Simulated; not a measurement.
System: AuBr (I4₁/amd, No. 141, 8 atoms in the cell; start mp-570140; a measured phase of this formula has another space group). Method: r²SCAN+rVV10 (plane waves, PAW).

Settings: plane-wave cutoff 500 eV, 8×8×8 k mesh, Fermi–Dirac smearing 0.05 eV, scalar-relativistic PAW data made under PBE.

Cell (relaxed at this level):

```xyz
8
Lattice="-3.4737 3.4737 4.5714 3.4737 -3.4737 4.5714 3.4737 3.4737 -4.5714" Properties=species:S:1:pos:R:3 pbc="T T T"
Au     1.7369     3.4737     3.4286
Au     0.0000     1.7369     1.1429
Au    -1.7369     3.4737     3.4286
Au     0.0000     5.2106     1.1429
Br     3.4737     0.0000     4.0251
Br     0.0000     0.0000     6.3108
Br     0.0000     0.0000     2.8320
Br     3.4737     0.0000     0.5463
```

Predict the band gap.


* **band gap**: 2.02 eV (on the SCF k mesh)

Note: the relaxation could not lower the start's symmetry, so the cell can be a saddle point above a distorted one.

Spin–orbit coupling is not included; with these elements it can move the gap by several tenths of an eV or more.

The computed numbers hold no vibrational or temperature effects.

Cost on a shared machine: around 5 core-minutes (rough).

A start named mp-… is a Materials Project structure, which need not be a measured phase.
